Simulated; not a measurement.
Consider this model of amorphous Ru24Al24.

```xyz
48
Lattice="8.9237 0.0000 0.0000 0.0000 8.9237 0.0000 0.0000 0.0000 8.9237" Properties=species:S:1:pos:R:3 pbc="T T T"
Ru     3.3307     8.3224     0.9196
Ru     3.9905     7.5704     7.3194
Ru     8.3072     8.3248     6.9483
Ru     2.0894     6.1663     8.8268
Ru     3.9886     4.3258     3.2647
Ru     5.2159     0.9541     1.5672
Ru     7.4693     1.2210     3.2013
Ru     8.6022     2.6736     1.3800
Ru     0.6472     3.3031     5.9957
Ru     1.8625     7.6319     5.1086
Ru     4.0864     7.2816     3.5602
Ru     1.3490     2.5096     3.2669
Ru     6.0799     7.3602     0.1956
Ru     6.1787     5.4879     4.2608
Ru     5.0101     1.8385     3.9449
Ru     6.1731     8.3699     4.9404
Ru     1.6052     5.1852     4.1644
Ru     3.6040     1.6301     7.9889
Ru     0.0724     4.2895     8.4654
Ru     7.2150     1.8160     5.6835
Ru     6.3593     2.5864     8.6183
Ru     4.5961     4.9063     7.8546
Ru     7.2336     4.3892     6.3722
Ru     8.1608     5.6605     2.2025
Al     0.5480     0.8233     4.9992
Al     6.2913     3.4810     2.3497
Al     8.3865     7.1153     4.4314
Al     5.1682     2.9850     6.3492
Al     6.3055     6.6392     6.7105
Al     1.7649     8.5811     7.6515
Al     8.5763     6.8538     0.0058
Al     2.3781     3.8034     7.7142
Al     6.7362     4.9770     0.1410
Al     5.8856     0.3949     7.4469
Al     2.8494     0.5336     3.1885
Al     4.1466     3.2205     0.9368
Al     1.5710     7.1066     2.3709
Al     8.7564     1.7919     7.7781
Al     6.5434     7.6547     2.5914
Al     0.6820     5.9176     6.5722
Al     3.7078     5.6887     5.5950
Al     7.5665     0.4279     0.6937
Al     4.2489     5.9576     1.3554
Al     3.8383     0.3339     5.6078
Al     2.9085     2.8907     5.1361
Al     1.8661     1.4706     0.9054
Al     1.6825     4.4548     1.7183
Al     8.2326     3.8591     4.0196
```

Calculation: PBE, scalar-relativistic without spin-orbit coupling (plane waves to 420 eV, PAW).

Preparation: random packing, a CHGNet melt and quench, and a DFT relaxation. The hot cell started wider than the set density and was brought back towards it in steps. It is the lowest in DFT energy of 2 quenches. It is a model cell: composition and starting density were chosen by hand, and all elements were melted together. No dispersion term was used. Its density started from a set value of 6.90 and ended at 7.18 g/cm³. Cooling (nominally 230 K/ps over its main leg) ran many orders faster than in experiment, which tends to leave more defects and strain. Values belong to this one cell and scatter from quench to quench. The volume was free in the relaxation, at fixed shape. Stress components on the final sampling reach 1.7 GPa. On a 2×2×2 Γ-centred mesh force components of up to 0.21 eV/Å stay, since the relaxation ran on one k-point at (1/4, 1/4, 1/4).

Cut-offs for bonds: Ru-Ru 3.52 Å, Ru-Al 3.04 Å, Al-Al 3.00 Å. The Al-Al cut-off falls inside the first shell, with further Al-Al pairs just beyond it. A longer one would raise the coordination of Al and the mean Al-Al distance, so the coordination numbers of Ru and Al don't compare like with like.

Q: Give the coordination numbers, mean bond lengths and angles.

A: 
- Mean coordination of Ru = 11.88 (1 with 10, 9 with 11, 7 with 12, 6 with 13, 1 with 14)
- Mean coordination of Al = 9.38 (5 with 8, 7 with 9, 10 with 10, 2 with 11)
- Mean Ru-Al bond = 2.627 Å (spread 0.117 Å, 149 counted)
- Mean Ru-Ru bond = 2.894 Å (spread 0.231 Å, 68 counted)
- Mean Al-Al bond = 2.799 Å (spread 0.126 Å, 38 counted)
- Bond angle at Ru = mean 96.6°, spread 34.1°
- Bond angle at Al = mean 97.5°, spread 33.4°

Q: What Bader charges do the atoms carry, from a run on one k-point at (1/4, 1/4, 1/4)?

A: Means (range): Ru -1.63 e (-2.51 to -0.67), Al +1.63 e (+1.40 to +1.81).
```
atom  charge (e)
----  ----------
Ru1        -1.56
Ru2        -1.66
Ru3        -2.35
Ru4        -1.81
Ru5        -1.78
Ru6        -0.67
Ru7        -0.92
Ru8        -1.53
Ru9        -2.02
Ru10       -2.26
Ru11       -1.17
Ru12       -2.00
Ru13       -2.51
Ru14       -0.87
Ru15       -1.54
Ru16       -1.50
Ru17       -1.40
Ru18       -2.10
Ru19       -1.62
Ru20       -1.11
Ru21       -1.70
Ru22       -2.06
Ru23       -1.05
Ru24       -1.88
Al25       +1.69
Al26       +1.42
Al27       +1.55
Al28       +1.68
Al29       +1.81
Al30       +1.59
Al31       +1.63
Al32       +1.73
Al33       +1.76
Al34       +1.78
Al35       +1.64
Al36       +1.58
Al37       +1.42
Al38       +1.67
Al39       +1.71
Al40       +1.63
Al41       +1.58
Al42       +1.55
Al43       +1.73
Al44       +1.66
Al45       +1.40
Al46       +1.56
Al47       +1.63
Al48       +1.68
```
